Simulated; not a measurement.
Input:

```xyz
7
Lattice="-3.1391 3.1157 6.2023 3.1391 -3.1157 6.2023 3.1391 3.1157 -6.2023" Properties=species:S:1:pos:R:3 pbc="T T T"
In     0.0000     3.1157     3.1004
Hg     0.0000     0.0000    -0.0024
Te     1.7574     1.3849     1.7304
Te     1.4015     4.4825    -1.7300
Te     1.3816     1.7308     7.9327
Te     1.7376    -1.3668     4.4723
In     0.0000     0.0000     6.2047
```

No spin polarisation.

Level of theory: PBEsol (plane waves to 420 eV, PAW, scalar-relativistic without spin-orbit coupling). k-mesh 8×8×8 (Γ-centred); smearing 0.05 eV (Fermi–Dirac).

Problem. Predict the valence-band top at Γ, stress and gap character.

Solution. 
- Valence-band top at Γ (three highest levels, from the VBM): 0.00, -0.02, -0.27 eV
- Stress (xx, yy, zz, yz, xz, xy; compression positive): (-0.28, -0.14, -0.16, 0.00, 0.00, 0.00) GPa
- Gap character: direct at Γ

Spin-orbit coupling, missing from the scalar runs, can matter with Hg and Te. The cells carry an imposed strain or load. No phonon test of stability was made. The cell was made from In2HgTe4 (space group I-4, No. 82) by this change: uniaxial strain ε_xx = +0.75 %.

The program is an electronic-structure code.
